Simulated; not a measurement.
System: interstitial Li in CaCl2 (Pnnm) (charge state +1). All values below come from PBE, PAW (plane waves to 420 eV).

Cell of 72 host sites held at the relaxed PBE lattice; the Γ point alone; Fermi-Dirac width 0.01 eV, spin-restricted; finite-size errors left in. Energies are static. The charge state is imposed; whether it is stable for some Fermi level was not computed. Sites that were not tried may lie lower.

Barriers: single points on a 2×2×2 k-point mesh shifted by half a step at the bands' geometries.

The step: a direct jump of one Li atom; the atom moves 2.28 Å along (0.00, 0.00, 0.54) of the unit cell; the moving atom starts with neighbours 4 Cl at 2.39 Å and ends with 4 Cl at 2.39 Å.

Question: Estimate the migration barrier of this step that PBE, PAW returns for this input.

Answer: 81 meV, the same both ways. At the saddle the moving atom has neighbours 2 Cl at 2.39, Cl at 2.72, Cl at 2.74, Cl at 2.87, Cl at 2.90 Å. The saddle point's order was not checked, and it lies on a symmetry element of the cell, where a band can be held.
